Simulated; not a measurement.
Consider W$_{2}$C (space group P-3m1, No. 164).

```xyz
3
Lattice="3.0347 0.0000 0.0000 -1.5174 2.6282 0.0000 0.0000 0.0000 4.6563" Properties=species:S:1:pos:R:3 pbc="T T T"
C      0.0000     0.0000     0.0000
W      0.0000     1.7521     1.1881
W      1.5174     0.8761     3.4682
```

The other end (x = 1) is MoW₂ (space group P-3m1, No. 164; a hypothetical phase, not in the database extracts checked): 16.04 Å³/atom, gap zero; this end may not be an ambient phase.

Level of theory: Kohn–Sham DFT with the PBE-D3(BJ) functional, run with PAW and 420 eV plane waves, scalar-relativistic without spin-orbit coupling.

Base values:

| Item | Value |
|---|---|
| Volume per atom | 12.38 Å³ |

It is then changed as follows: Mo replaces 25.0 % of the C (a hypothetical substitution, since Mo in real tungsten carbides takes the metal sites), ordered in a cell of 12 atoms (starting symmetry P-1) and fully relaxed.

Tabulated Pauling electronegativity and covalent radius: C 2.55, 0.76 Å; Mo 2.16, 1.54 Å.

Starting cell:

```
CELL_PARAMETERS angstrom
      0.00000     5.38287     0.00000
     -1.55390    -2.69144     4.76842
      6.21560     0.00000     0.00000
ATOMIC_POSITIONS crystal
  C  0.00000 0.00000 0.00000
  C  0.00000 0.00000 0.50000
  C  0.50000 0.00000 0.25000
  Mo 0.50000 0.00000 0.75000
  W  0.46092 0.25517 0.06379
  W  0.46092 0.25517 0.56379
  W  0.96092 0.25517 0.31379
  W  0.96092 0.25517 0.81379
  W  0.53908 0.74483 0.43621
  W  0.53908 0.74483 0.93621
  W  0.03908 0.74483 0.68621
  W  0.03908 0.74483 0.18621
```

### Question
What does the calculation give for the mixing energy and volume per atom after the change?

### Answer
The mixing energy amounts to +0.23 eV/atom (to 0.01 eV only: unlike meshes or grids) (against an end that may be hypothetical); the volume per atom goes up by 1.21 Å³, from 12.38 Å³ to 13.59 Å³.

These are small ordered cells, not random alloys; other orderings at the same x differ. Stability against distortions was not tested. All final runs are without spin polarisation. MoW2 changed shape or symmetry markedly on relaxing and may have left the parent's structure type. Under x(Mo) = 0.25, 12 atoms, P-1 the cell changed shape so far that it is another structure. The program warned that a D3 coordination switch lies within reach, so dispersion energies are less smooth here.
